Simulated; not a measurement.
```xyz
7
Lattice="2.9221 0.0000 0.0000 -1.4611 2.5306 0.0000 0.0000 0.0000 17.0226" Properties=species:S:1:pos:R:3 pbc="T T T"
Au     0.0000     0.0000     0.0124
Au     0.0000     3.3742     2.4428
Au     0.0000     1.6871     4.8636
Au     0.0000     0.0000     7.2844
Au     0.0000     3.3742     9.7149
Au     0.0000     0.0000    12.1553
Au     0.0000     3.3742    14.5945
```

Method: PBE (plane waves to 420 eV, PAW). No spin–orbit coupling. Its k-point mesh 27×27×7, Fermi–Dirac width 0.1 eV.

Which polytype is this, and how does it compare with the cubic form?

Au 7H (hccchhh), stacking ACBACAC, hexagonality 57 %, space group P-3m1 (a stacking that need not occur in nature); +3 meV/atom against 3C, layer spacing over a = 0.8322 (ideal 0.8165).
